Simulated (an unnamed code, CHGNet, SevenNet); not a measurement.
# How the volume per atom of Nb2O5 (C2/m, No. 12; start mp-1595) moves with the method

No measured value is used here.

```
level (code)            value (Å³/atom)
----------------------  ---------------
CHGNet 0.3.0 (CHGNet)             14.63
CHGNet-r²SCAN (CHGNet)       (withheld)
SevenNet-0 (SevenNet)             14.69
LDA (unnamed code)                      13.56
PBEsol (unnamed code)                   13.90
```

Q: Fill in the missing entries.

A: 
- CHGNet-r²SCAN (CHGNet), value (Å³/atom): 14.36

CHGNet 0.3.0, CHGNet-r²SCAN, SevenNet-0, LDA, PBEsol: the relaxation could not lower the start's symmetry, so the cell can be a saddle point above a distorted one. The unnamed code's density-functional and Hartree–Fock values are scalar-relativistic unless marked +SOC, with PAW data made under PBE.

Machine-learned potentials (CHGNet 0.3.0, CHGNet-r²SCAN, SevenNet-0) are trained on DFT data, which may include these solids.

A start named mp-… is a Materials Project structure, which can be a computed phase never made.

The unnamed code is an electronic-structure program.
